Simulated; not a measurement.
Defect calculation: H interstitial in alpha quartz

Computed with PBE, PAW (plane waves to 420 eV). A 2×2×2 supercell of 72 sites was used; the energies come from a 2×2×2 Γ-centred sampling of its zone. Site at the start: void with 6O2Si nearest. These values are not converged in cell size to better than tenths of an eV. The semilocal functional narrows the gap, so deep levels can fall outside it. Spin–orbit coupling is left out. Each state is the lowest found from its start.

Formation energies E_f are those of the neutral cell. Chemical conditions: O-rich (Δμ(H) = -1.25 eV, bounded by H2O molecule; only phases computed here count, gases as isolated molecules at 0 K). Reference phases: H: H2 molecule in a box.

In at least one state atoms left their starting sites on relaxation (a large move, or an atom on the emptied site), so the name describes the start.

The name describes the start; the neighbours show where the added atom ended.

| charge | moment (μB) | point group | largest move off a lattice site (Å) | neighbours of the added atom at the end (Å) | E_f, O-rich (eV) |
|---|---|---|---|---|---|
| +1 | not spin-polarised | C1 | 0.45 | O 1.01, O 1.82, Si 2.34, Si 2.36, O 2.54, O 2.62, O 2.68 | – |
| 0 | 1.0 | C1 | 0.78 | O 0.99, O 2.02, Si 2.32, O 2.33, O 2.61 | 4.67 |
| −1 | not spin-polarised | C1 | 1.52 | O 0.97, O 2.07, Si 2.25, O 2.45, O 2.50 | – |

Point groups are those of the whole cell at tolerances of 0.03 and 0.1 Å ("near" where only the looser one holds); none is given for unsettled states.

Only one starting site was used. In the neutral state the hydrogen ended bonded to a lattice oxygen. Neutral hydrogen in quartz is expected to be more stable as an unbound atom in the void, which this search didn't find, so 4.67 eV likely belongs to a metastable state and is no ground-state formation energy. The negative state may likewise have lower configurations, such as hydrogen bonded to silicon.

Flagged in the runs: a host whose relaxation on this sampling wasn't shown to rest.
